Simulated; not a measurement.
Input and output of a self-consistent single point for Ta2InC (P6_3/mmc, 8 atoms in the cell) (unnamed code).

Method of the run: LDA (PW92) with spin-orbit coupling, PAW files made with PBE (plane waves; the unnamed code).

```xyz
8
Lattice="3.1675 0.0000 0.0000 -1.5838 2.7431 0.0000 0.0000 0.0000 14.5335" Properties=species:S:1:pos:R:3 pbc="T T T"
Ta     1.5838     0.9144     8.4726
Ta     0.0000     1.8288     6.0609
Ta     0.0000     1.8288     1.2058
Ta     1.5838     0.9144    13.3276
In     1.5838     0.9144     3.6334
In     0.0000     1.8288    10.9001
C      0.0000     0.0000     7.2667
C      0.0000     0.0000     0.0000
```

Reference input (self-consistent single point, DFT, LDA (PW92), plane waves, PAW files made with PBE): basis.ecutwfc = 420 eV; kpoints.mp_grid.grid = 7 7 2; hamiltonian.xc = lda; hamiltonian.pseudopotentials = {kind: paw} (the program's default PAW files); scf.occupations.method = gaussian; scf.occupations.width = 0.1 eV. This run's input differs from it in these lines:

Unnamed-code input:
```diff
@@ -21,3 +21,6 @@
   xc: lda
-  pseudopotentials: { paw: { folder: ./paw }, kind: paw }
+  pseudopotentials: { paw: { folder: ./paw }, kind: paw_fr }
+magnetization:
+  noncollinear: true
+  spin_orbit: true
 scf:
```

Log, with long lists cut:

```
SCF iter   1: F=—  HF=-50229.953874 eV  |F-HF|=—  |Δ(HF+E_count)|=         —  Δρ=5.75e-2  dr2=9.31e0  dr2_m=0.00e0 (ungated)  ethr=3.10e-3  |M|=0.00e0 ∫|m|=0.00e0 μB  |m|>n=0.0e0 m-floor=0.0e0 τ_xc=0.0e0  β_m=0.30  ⟨swp⟩=5.6  Hψ=4028  notcnv=0
all-band conjugate gradients solve this SCF's bands
preconditioner: auto → Kerker (q_TF=auto, 2.559 Å⁻¹)
spin=Noncollinear: Kerker preconditioning applied to the charge; magnetization (m_x, m_y, m_z) channels mix plain (no charge-response kernel on spin).
   [... lines left out ...]
SCF iter   7: F=—  HF=-50227.821047 eV  |F-HF|=—  |Δ(HF+E_count)|=   2.35e-4  Δρ=4.49e-5  dr2=2.60e-6  dr2_m=0.00e0 (ungated)  ethr=8.72e-8  |M|=0.00e0 ∫|m|=0.00e0 μB  |m|>n=0.0e0 m-floor=0.0e0 τ_xc=0.0e0  β_m=0.93  ⟨swp⟩=2.0  Hψ=1192  notcnv=0  defer=154
SCF iter   8: F=-50227.821047 eV  HF=-50227.821047 eV  |F-HF|=3.22e-8  |Δ(HF+E_count)|=   3.83e-7  Δρ=6.66e-6  dr2=6.34e-8  dr2_m=0.00e0 (ungated)  ethr=1.16e-10  |M|=0.00e0 ∫|m|=0.00e0 μB  |m|>n=0.0e0 m-floor=0.0e0 τ_xc=0.0e0  ⟨swp⟩=10.4  Hψ=4141  notcnv=0
SCF 1 converged in 8 iterations: F = -50227.821047 eV  dr2 = 6.34e-8
Magnetization: |M| = 0.0000 μB,  M = (+0.0000, +0.0000, +0.0000) μB
Absolute magnetization: 0.0000 μB (∫|m|)
  site 0: m = (+0.0000, +0.0000, +0.0000) μB, |m| = 0.0000 μB  (R = 0.90 Å)
  site 1: m = (+0.0000, +0.0000, +0.0000) μB, |m| = 0.0000 μB  (R = 0.90 Å)
  site 2: m = (+0.0000, +0.0000, +0.0000) μB, |m| = 0.0000 μB  (R = 0.90 Å)
  site 3: m = (+0.0000, +0.0000, +0.0000) μB, |m| = 0.0000 μB  (R = 0.90 Å)
  site 4: m = (+0.0000, +0.0000, +0.0000) μB, |m| = 0.0000 μB  (R = 1.25 Å)
  site 5: m = (+0.0000, +0.0000, +0.0000) μB, |m| = 0.0000 μB  (R = 1.25 Å)
  site 6: m = (+0.0000, +0.0000, +0.0000) μB, |m| = 0.0000 μB  (R = 0.90 Å)
  site 7: m = (+0.0000, +0.0000, +0.0000) μB, |m| = 0.0000 μB  (R = 0.90 Å)
Free energy (F): -50227.821047 eV
   [... lines left out ...]
Fermi energy:    16.602375 eV
   [... lines left out ...]
  atom   8  C     -0.00000000    -0.00000000     0.00000000
--- Stress (GPa, compression-positive) ---
       -9.768359       0.000000       0.000000
        0.000000      -9.768359       0.000000
        0.000000       0.000000     -12.841786
  P = ⅓ Tr σ = -10.7928 GPa (-107.928 kbar)
  The stress holds the Pulay correction. Without it, at fixed plane waves, as pw.x and ABINIT print it: P = -10.9363 GPa
```

The run converged in 8 iterations. Against the reference run the pressure goes from -10.63 to -10.79 GPa and the largest force hardly changes (0.749 to 0.742 eV/Å).

The starting cell comes from a database of computed structures (which also holds hypothetical and non-ambient phases and stackings), without a prior relaxation at this level. With a pressure of about -11 GPa the cell is away from its equilibrium volume at this level. The unnamed code's pressure includes its estimate of the finite-basis (Pulay) stress.
